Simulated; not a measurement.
## Carrier doping in LiNbO2

The reference is LiNbO$_{2}$ (space group P6_3/mmc, No. 194; a = 2.8921 Å, c = 10.3926 Å).

Carriers are added at fixed cell with a uniform background; the Fermi–Dirac width is that of 300 K.

Computed with PBEsol (PAW; 420 eV plane waves; no spin polarisation or spin-orbit coupling).

Notes on the quantities. Fermi level from band edge: Fermi level relative to the doped band's edge (positive inside the band; to 0.05 eV).

| change | largest internal atomic displacement | Fermi level from band edge | gap between the host's bands |
|---|---|---|---|
| undoped | – | – | 1.66 eV |
| electrons 3.0×10^21 cm⁻³ | 0.020 Å | +0.10 eV | 1.70 eV |
| electrons 7.0×10^21 cm⁻³ | [?] | +0.20 eV | [?] |
| electrons 1.0×10^22 cm⁻³ | 0.068 Å | +0.30 eV | [?] |
| electrons 2.0×10^22 cm⁻³ | 0.133 Å | +0.60 eV | 1.40 eV |
| holes 3.0×10^21 cm⁻³ | 0.018 Å | +0.60 eV | 1.67 eV |
| holes 7.0×10^21 cm⁻³ | 0.034 Å | +0.95 eV | 1.66 eV |
| holes 1.0×10^22 cm⁻³ | 0.043 Å | +1.15 eV | 1.64 eV |
| holes 2.0×10^22 cm⁻³ | 0.074 Å | +1.50 eV | [?] |

Estimate the withheld entries. The displacement follows a smooth trend. The gap needn't change evenly with doping, so the rows shown allow only a rough guess at it, and the values below are those computed.


- electrons 7.0×10^21 cm⁻³, largest internal atomic displacement: 0.047 Å
- electrons 7.0×10^21 cm⁻³, gap between the host's bands: 1.73 eV
- electrons 1.0×10^22 cm⁻³, gap between the host's bands: 1.74 eV
- holes 2.0×10^22 cm⁻³, gap between the host's bands: 1.37 eV

Carriers are added with a uniform compensating background; total energy and stress of such cells depend on the potential's zero and are not compared; many-body gap narrowing is missing at this level. No phonon test of stability was made.
